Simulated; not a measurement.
System: L1₀ (CuAu-type) FePd. Method: r²SCAN (PAW).

Settings: plane-wave cutoff 560 eV, 20×20×16 k mesh (along the axes of the cell as run), Fermi–Dirac smearing 0.05 eV, spin-polarised with parallel moments, scalar-relativistic PAW data made under PBE.

The cell is scaled about its equilibrium volume:

Shape and atoms are relaxed at each volume.

| V (Å³/atom) | P (GPa) | moment (μB per cell of 2 atoms) | c (Å) | a (Å) |
|---|---|---|---|---|
| 13.148 | 7.94 | 3.44 | 3.695 | 2.668 |
| 13.422 | 3.73 | 3.47 | 3.717 | 2.687 |
| 13.696 | 0.00 | 3.49 | 3.739 | 2.707 |
| 13.969 | -3.32 | 3.52 | 3.762 | 2.725 |
| 14.243 | -6.29 | 3.54 | 3.784 | 2.744 |

Note: the bulk modulus comes from volumes at which shape and atoms were relaxed.
